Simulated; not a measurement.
Start from BN in the wurtzite structure (space group P6_3mc, No. 186).

```
BN
1.0
    2.52320     0.00000     0.00000
   -1.26160     2.18516     0.00000
    0.00000     0.00000     4.17514
B N
2 2
Direct
  0.33333   0.66667   0.00030
  0.66667   0.33333   0.50030
  0.33333   0.66667   0.37470
  0.66667   0.33333   0.87470
```

Computed with Kohn–Sham DFT with the LDA functional, run with PAW and 420 eV plane waves, no SOC.

Before the change:

The valence-band top at Γ comes out as 0.00, 0.00, -0.29 eV, the smallest direct gap is 8.29 eV and the width of the top valence band comes out as 5.56 eV.

Now apply this change: every lattice vector is stretched by 1.20 %, atoms relaxed at fixed cell.

**Question.** What happens to the mean deformation potential ΔEg/Δln V of the fundamental gap (indirect, Γ to K), valence-band top at Γ, smallest direct gap, energy relative to the base and width of the top valence band?

**Answer.** The mean deformation potential ΔEg/Δln V of the indirect Γ–K gap comes out as +2.1 eV, so this gap widens on expansion, from 4.93 eV to 5.00 eV; the valence-band top at Γ (three highest levels, from the VBM) changes from 0.00, 0.00, -0.29 eV to 0.00, 0.00, -0.26 eV; the smallest direct gap shrinks by 0.17 eV, from 8.29 eV to 8.12 eV; the energy goes up by 9.1 meV/atom; the width of the top valence band drops by 0.19 eV, from 5.56 eV to 5.37 eV.

The base cell is relaxed; the stretched one carries an imposed strain. No phonon test of stability was made.
